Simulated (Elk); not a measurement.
Worked example: self-consistent single point of Cu3Au (Pm-3m, 4 atoms in the cell) in Elk.

Method: LDA (PW92), all-electron FP-LAPW, Elk's shipped species files, APW+lo basis with extra local orbitals run with Elk 10.2.4.

```
CELL_PARAMETERS angstrom
      3.79387     0.00000     0.00000
      0.00000     3.79387     0.00000
      0.00000     0.00000     3.79387
ATOMIC_POSITIONS crystal
  Cu 0.00000 0.50000 0.50000
  Cu 0.50000 0.00000 0.50000
  Cu 0.50000 0.50000 0.00000
  Au 0.00000 0.00000 0.00000
```

Reference input (self-consistent single point, DFT, PBE, all-electron FP-LAPW, Elk's shipped species files, APW+lo basis with extra local orbitals): xctype = 20; rgkmax = 7.5; stype = 0; swidth = 0.00183747 Ha; ngridk = 9 9 9; gmaxvr = 16 1/bohr; nxlo = 2; lorbcnd = true; rmtscf = 0.92; lmaxi = 2; maxscl = 100. This run's input differs from it in these lines:

```diff
@@ -2,5 +2,2 @@
   0
-
-xctype
-  20
```

Log, with long lists cut:

```
│ Self-consistent loop started │
│ Loop number : 1 │
 total energy                :     -23955.2780567
│ Loop number : 2 │
 total energy                :     -23957.3189387
RMS change in Kohn-Sham potential (target) :   0.3121472215     (  0.1000000000E-05)
Absolute change in total energy (target)   :    2.040881988     (  0.1000000000E-03)
│ Loop number : 3 │
 total energy                :     -23967.8508353
RMS change in Kohn-Sham potential (target) :   0.2437169139     (  0.1000000000E-05)
Absolute change in total energy (target)   :    11.04211704     (  0.1000000000E-03)
│ Loop number : 4 │
   [... lines left out ...]
Absolute change in total energy (target)   :   0.9856968827E-03 (  0.1000000000E-03)
│ Loop number : 16 │
 total energy                :     -23994.8316507
RMS change in Kohn-Sham potential (target) :   0.3851445130E-06 (  0.1000000000E-05)
Absolute change in total energy (target)   :   0.1864705118E-03 (  0.1000000000E-03)
│ Loop number : 17 │
 total energy                :     -23994.8316264
RMS change in Kohn-Sham potential (target) :   0.1502805127E-06 (  0.1000000000E-05)
Absolute change in total energy (target)   :   0.7084737808E-04 (  0.1000000000E-03)
Convergence targets achieved

│ Loop number : 18 │

Energies :
 Fermi                       :     0.271587386252
 total energy                :     -23994.8315954

Density of states at Fermi energy :    10.63262603
 (states/Hartree/unit cell)

Estimated indirect band gap :   0.7905744233E-02
 from k-point     25 to k-point     13
Estimated direct band gap   :   0.1038985257E-01
 at k-point     23

Charges :
 core                        :    84.00000000
 valence                     :    82.00000000
 interstitial                :    4.891127744
 muffin-tins (core leakage)
  species :    1 (Cu)
   atom    1                 :    27.78145501     (  0.4816277903E-03)
   atom    2                 :    27.78145501     (  0.4816277903E-03)
   atom    3                 :    27.78145501     (  0.4816277903E-03)
  species :    2 (Au)
   atom    1                 :    77.76450723     (  0.3259022123E-03)
 total in muffin-tins        :    161.1088723
 total calculated charge     :    165.9797481
 total charge                :    166.0000000
 error                       :   0.2025187871E-01

│ Self-consistent loop stopped │
```

The run converged in 18 iterations. The count includes the last loop, which Elk runs after its targets are met. 

The starting cell has typed, rounded lattice constants, without a prior relaxation at this level. Its lattice was rescaled by a random factor within 2.5 % of one. Spin-orbit coupling is off. Spin polarisation is off. Values depend on the basis (sphere radii, cutoffs, local orbitals), which need not be converged. The log's line on a gap gives a spacing of levels on this mesh, which the program prints for metals too.

Cost on one core of a shared machine: roughly 60 s.
